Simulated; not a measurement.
Effect of ↑↑↑↓↑↓↓↓ start, q = (0, 0, 1/2), 12 atoms on ZrV2

Take ZrV₂ in the cubic Laves (MgCu2 type) structure (space group Fd-3m, No. 227; a = 7.257 Å) as the base.

It is then changed as follows: the moments start antiparallel in the pattern ↑↑↑↓↑↓↓↓ in a 12-atom cell (cell doubled with q = (0, 0, 1/2) in the reciprocal basis of the base), and the cell is relaxed again.

Calculations: PBEsol, PAW, 420 eV (no spin-orbit coupling). k-mesh 10×10×10 (Γ-centred); smearing 0.05 eV (Fermi–Dirac), for the changed cell.

| quantity | base | changed | shift |
|---|---|---|---|
| volume per atom | 15.92 Å³ | 15.92 Å³ | 0.00 Å³ |
| lattice parameter a | 13.713 bohr | 13.713 bohr | 0.000 bohr |
| energy relative to the base (σ→0) (to 0.01 eV only: unlike meshes or grids) | 0.00 eV/atom | 0.00 eV/atom | 0.00 eV/atom |
| band gap | zero | zero | – |

Final structure:

```
ZrV2
1.0
    0.00000     3.62839     3.62839
    3.62839     0.00000     3.62839
    3.62839     3.62839     0.00000
Zr V
2 4
Direct
  0.50000   0.50000   0.50000
  0.75000   0.75000   0.75000
  0.12500   0.12500   0.12500
  0.12500   0.12500   0.62500
  0.12500   0.62500   0.12500
  0.62500   0.12500   0.12500
```

Cost of the whole job for the changed cell (relaxation, final SCF and bands): very roughly 25 core-minutes.

Whether these cells are dynamically stable was not tested. Seeded moments were not kept for ↑↑↑↓↑↓↓↓ start, q = (0, 0, 1/2), 12 atoms and the base. The final runs are not spin-polarised.
